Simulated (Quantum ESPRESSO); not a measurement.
Quantum ESPRESSO run on Nb3B4 (Immm, 7 atoms in the cell): self-consistent single point

Method: LDA (PZ), GBRV 1.5 ultrasoft (LDA) pseudopotentials (plane waves; Quantum ESPRESSO 7.5).

Input:

```fortran
&control
 calculation = 'scf'
 outdir = './out'
 pseudo_dir = './'
 tprnfor = .true.
 tstress = .true.
/
&system
 ibrav = 11
 celldm(1) = 5.82303610
 celldm(2) = 1.0511907180
 celldm(3) = 4.4862203051
 nat = 7
 ntyp = 2
 ecutwfc = 40
 ecutrho = 320
 occupations = 'smearing'
 smearing = 'cold'
 degauss = 0.019992
/
&electrons
 conv_thr = 1.0d-9
 mixing_beta = 0.7
/
ATOMIC_SPECIES
Nb    92.9064  nb_lda_v1.uspp.F.UPF
B     10.8100  b_lda_v1.4.uspp.F.UPF
ATOMIC_POSITIONS crystal
Nb   -0.31524000    0.50000000    0.18476000
Nb    0.31524000   -0.50000000    0.81524000
Nb    0.00000000    0.00000000    0.00000000
B     0.43557000    0.00000000    0.43557000
B     0.56443000    0.00000000    0.56443000
B    -0.13234000    0.50000000    0.36766000
B     0.13234000   -0.50000000    0.63234000
K_POINTS automatic
8 8 8  0 0 0
```

Output (repeated stretches shortened):

```
     G-vector sticks info
     --------------------
     sticks:   dense  smooth     PW     G-vecs:    dense   smooth      PW
     Sum        1997     993    337                45039    15915    3155

     bravais-lattice index     =           11
     lattice parameter (alat)  =       5.8230  a.u.
     unit-cell volume          =     465.5653 (a.u.)^3
     number of atoms/cell      =            7
     number of atomic types    =            2
     number of electrons       =        51.00
     number of Kohn-Sham states=           31
     kinetic-energy cutoff     =      40.0000  Ry
     charge density cutoff     =     320.0000  Ry
     scf convergence threshold =      1.0E-09
     mixing beta               =       0.7000
     number of iterations used =            8  plain     mixing
     Exchange-correlation=  SLA  PZ   NOGX NOGC
                           (   1   1   0   0   0   0   0)

     crystal axes: (cart. coord. in units of alat)
               a(1) = (   0.500000   0.525595   2.243110 )
               a(2) = (  -0.500000   0.525595   2.243110 )
               a(3) = (  -0.500000  -0.525595   2.243110 )

     reciprocal axes: (cart. coord. in units 2 pi/alat)
               b(1) = (  1.000000  0.000000  0.222905 )
               b(2) = ( -1.000000  0.951302  0.000000 )
               b(3) = (  0.000000 -0.951302  0.222905 )

     ./nb_lda_v1.uspp.F.UPF
     Pseudo is Ultrasoft + core correction, Zval = 13.0
     Using radial grid of  887 points,  6 beta functions with:
     Q(r) pseudized with  6 coefficients,  rinner =    1.000   1.000   1.000
                                                       1.000   1.000

     ./b_lda_v1.4.uspp.F.UPF
     Pseudo is Ultrasoft + core correction, Zval =  3.0
     Using radial grid of  781 points,  4 beta functions with:
     Q(r) pseudized with  8 coefficients,  rinner =    1.100   1.100   1.100

     atomic species   valence    mass     pseudopotential
     Nb               13.00    92.90640     Nb( 1.00)
     B                 3.00    10.81000     B ( 1.00)

      8 Sym. Ops., with inversion, found

   Cartesian axes

     site n.     atom                  positions (alat units)
         1        Nb     tau(   1) = (  -0.5000000  -0.0000000   0.8288741  )
         2        Nb     tau(   2) = (   0.0000000  -0.5255954   1.4142361  )
         3        Nb     tau(   3) = (   0.0000000   0.0000000   0.0000000  )
         4        B      tau(   4) = (   0.0000000   0.0000000   1.9540630  )
         5        B      tau(   5) = (   0.0000000   0.0000000   2.5321573  )
         6        B      tau(   6) = (  -0.5000000   0.0000000   1.6494038  )
         7        B      tau(   7) = (   0.0000000  -0.5255954   0.5937064  )

     number of k points=    95  Marzari-Vanderbilt smearing, width (Ry)=  0.0200
                       cart. coord. in units 2pi/alat
        k(    1) = (   0.0000000   0.0000000   0.0000000), wk =   0.0039062
        k(    2) = (   0.0000000  -0.1189128   0.0278631), wk =   0.0156250
        k(    3) = (   0.0000000  -0.2378255   0.0557262), wk =   0.0156250
   [... 92 lines left out ...]

     Dense  grid:    45039 G-vectors     FFT dimensions: (  80,  80,  80)

     Smooth grid:    15915 G-vectors     FFT dimensions: (  60,  60,  60)

     Initial potential from superposition of free atoms

     starting charge      50.9926, renormalised to      51.0000

     Self-consistent Calculation

     iteration #  1     ecut=    40.00 Ry     beta= 0.70
     Davidson diagonalization with overlap
     ethr =  1.00E-02,  avg # of iterations =  2.0

     total energy              =    -379.28168486 Ry
     estimated scf accuracy    <       1.89693865 Ry

     iteration #  2     ecut=    40.00 Ry     beta= 0.70
     Davidson diagonalization with overlap
     ethr =  3.72E-03,  avg # of iterations =  3.8

     total energy              =    -379.39849419 Ry
     estimated scf accuracy    <       3.79770682 Ry

     iteration #  3     ecut=    40.00 Ry     beta= 0.70
     Davidson diagonalization with overlap
     ethr =  3.72E-03,  avg # of iterations =  4.1

     total energy              =    -379.82922389 Ry
     estimated scf accuracy    <       3.92504435 Ry

   [... 8 blocks of this kind left out ...]

     iteration # 12     ecut=    40.00 Ry     beta= 0.70
     Davidson diagonalization with overlap
     ethr =  1.69E-11,  avg # of iterations =  4.5

     total energy              =    -380.23720003 Ry
     estimated scf accuracy    <          2.4E-09 Ry

     iteration # 13     ecut=    40.00 Ry     beta= 0.70
     Davidson diagonalization with overlap
     ethr =  4.69E-12,  avg # of iterations =  2.6

     End of self-consistent calculation

          k = 0.0000 0.0000 0.0000 (  1981 PWs)   bands (ev):

   -36.0885 -35.5972 -35.3957 -12.4573 -12.2774 -12.0943 -12.0609 -11.8409
   -11.6176 -11.4045 -11.3716 -11.2288   5.9554   8.6492  10.2378  13.5325
    14.7892  14.8255  15.3079  15.3371  15.4611  15.8142  16.2867  16.7484
    19.5080  19.8412  20.0838  20.6417  21.3759  22.0548  22.1142

          k = 0.0000-0.1189 0.0279 (  1982 PWs)   bands (ev):

   -36.0840 -35.5856 -35.3992 -12.4631 -12.3415 -12.0859 -12.0546 -11.9097
   -11.5971 -11.4516 -11.3508 -11.2378   6.2154   8.6037  10.5331  13.5328
    14.2299  14.9591  15.0776  15.3866  15.4397  15.7523  16.2676  17.4951
    19.1708  19.2550  19.8182  20.3862  21.0393  21.3158  21.7683

   [... 93 blocks of this kind left out ...]

     the Fermi energy is    19.1825 ev

!    total energy              =    -380.23720003 Ry
     estimated scf accuracy    <          1.4E-10 Ry
     smearing contrib. (-TS)   =      -0.00105383 Ry
     internal energy E=F+TS    =    -380.23614620 Ry

     The total energy is F=E-TS. E is the sum of the following terms:
     one-electron contribution =     -24.12331529 Ry
     hartree contribution      =      44.64208875 Ry
     xc contribution           =     -67.59284241 Ry
     ewald contribution        =    -333.16207725 Ry

     convergence has been achieved in  13 iterations

     Forces acting on atoms (cartesian axes, Ry/au):

     atom    1 type  1   force =     0.00000000    0.00000000    0.01086447
     atom    2 type  1   force =     0.00000000    0.00000000   -0.01086447
     atom    3 type  1   force =     0.00000000    0.00000000    0.00000000
     atom    4 type  2   force =     0.00000000    0.00000000    0.00376255
     atom    5 type  2   force =    -0.00000000    0.00000000   -0.00376255
     atom    6 type  2   force =     0.00000000   -0.00000000   -0.00128657
     atom    7 type  2   force =    -0.00000000    0.00000000    0.00128657

     Total force =     0.016361     Total SCF correction =     0.000060

          total   stress  (Ry/bohr**3)                   (kbar)     P=       85.28
   0.00061416   0.00000000   0.00000000           90.35        0.00        0.00
  -0.00000000   0.00054246   0.00000000           -0.00       79.80        0.00
   0.00000000  -0.00000000   0.00058254            0.00       -0.00       85.69

   JOB DONE.
```

The run converged in 13 iterations.

The starting cell comes from a database of computed structures (which also holds hypothetical and non-ambient phases and stackings), without a prior relaxation at this level. Its lattice was rescaled by a random factor within 2.5 % of one. Spin polarisation is off. With a pressure of about 9 GPa the cell is away from its equilibrium volume at this level.

Cost on one core of a shared machine: roughly 8 min.
